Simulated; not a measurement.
A geometry from early in the relaxation of the (0001) surface of WC-type MoN in its 1x1 cell (cut with top plane Mo, bottom plane N), outermost plane spacing 1.43 Å in the ideal cut.

```yaml
crystal:
  lattice:
    - [2.87158, 0.00000, 0.00000]
    - [-1.43579, 2.48686, 0.00000]
    - [0.00000, 0.00000, 23.50000]
  atoms:
    - { symbol: N, position: [0.33333, 0.66667, 0.35666] }
    - { symbol: Mo, position: [0.00000, 0.00000, 0.40634] }
    - { symbol: N, position: [0.33333, 0.66667, 0.46892] }
    - { symbol: Mo, position: [0.00000, 0.00000, 0.52943] }
    - { symbol: N, position: [0.33333, 0.66667, 0.58967] }
    - { symbol: Mo, position: [0.00000, 0.00000, 0.64899] }
```

Slab: 6 atoms, Mo3N3, 7.1 Å thick at the start (thin: gaps and levels are the slab's own); k 15x15x1, smearing 0.1 eV, dipole-corrected; one frame; symmetry of the start imposed; no spin, no spin-orbit, no U.

### Question
Which of the free atoms feel forces over three tenths of the largest with PBE, and what are they?

### Answer


```tsv
atom	Fx (eV/Å)	Fy	Fz
Mo2	0.00	0.00	-0.91
N1	0.00	0.00	0.84
N3	0.00	0.00	0.62
Mo6	0.00	0.00	-0.40
```
